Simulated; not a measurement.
Base system: MoSe$_{2}$ in the 2H-MoS2 type structure (space group P6_3/mmc, No. 194; a = 3.305 Å, c = 13.096 Å; layered, stacked along the Cartesian z axis).

All numbers come from r2SCAN+rVV10, scalar-relativistic without spin-orbit coupling.

Base values:

Hole mass: 1.2 mₑ along c, 0.83 mₑ across (at Γ)

The change: an isotropic linear strain of −2.91 %; the atoms relax in the strained cell.

Question: Estimate the effect on the energy relative to the base.

Answer: The energy goes up by 33 meV/atom.

Question: Predict the new hole mass.

Answer: The hole mass becomes 1.2 mₑ along c, 0.87 mₑ across (at Γ) (base: 1.2 mₑ along c, 0.83 mₑ across (at Γ)).

Question: Predict the new largest internal atomic displacement.

Answer: The largest internal atomic displacement comes out as 0.074 Å.

Question: What happens to the mean gap deformation potential ΔEg/Δln V?

Answer: The mean gap deformation potential ΔEg/Δln V is +1.4 eV.

Masses are band curvatures over ±0.01 Å⁻¹ around the edge. Stability against distortions was not tested.
